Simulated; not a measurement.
Carrier properties of InP under load (space group Imm2)

```
InP
1.0
    0.01734     2.95623     2.92042
    2.95623     0.01734     2.92042
    2.97358     2.97358     0.00000
In P
1 1
Direct
  0.00100   0.00100   0.99900
  0.24900   0.24900   0.25100
```

Method: PBEsol with spin-orbit coupling, rigid bands (plane waves, PAW). Condition of this run: uniaxial stress along [110] of -1 GPa (compression positive) (the target of the relaxation). Cell: cell and atoms relaxed with PBEsol, then loaded as said.

| Item | Result |
|---|---|
| band gap | 0.48 eV |
| electron conductivity mass (300 K, dilute) | 0.055 (x), 0.055 (y), 0.052 (z) mₑ |
| hole conductivity mass (300 K, dilute) | 0.53 (x), 0.53 (y), 0.48 (z) mₑ, from the diagonal of the conductivity along the cube axes; its large xy term makes holes clearly heavier along the load [110] than along [1-10] |
| effective density of states N_c (300 K) | 2.8e17 cm⁻³ |
| effective density of states N_v (300 K) | 1.2e19 cm⁻³ |
| density-of-states mass, electrons | 0.050 mₑ |
| density-of-states mass, holes | 0.61 mₑ |
| Seebeck coefficient, n-type 1e19 cm⁻³, 300 K | -43 μV/K |
| Seebeck coefficient, p-type 1e19 cm⁻³, 300 K | 301 μV/K |
| best p-type power factor at 300 K for τ = 10 fs (best axis; densities from 1e16 to 1e21 cm⁻³ tried, whether or not they can be reached) | 12.7 μW/(cm·K²) at 3e20 cm⁻³ |

Rigid bands; masses and Seebeck coefficients take one relaxation time τ for all states and one kind of carrier; polarons and phonon drag are left out.
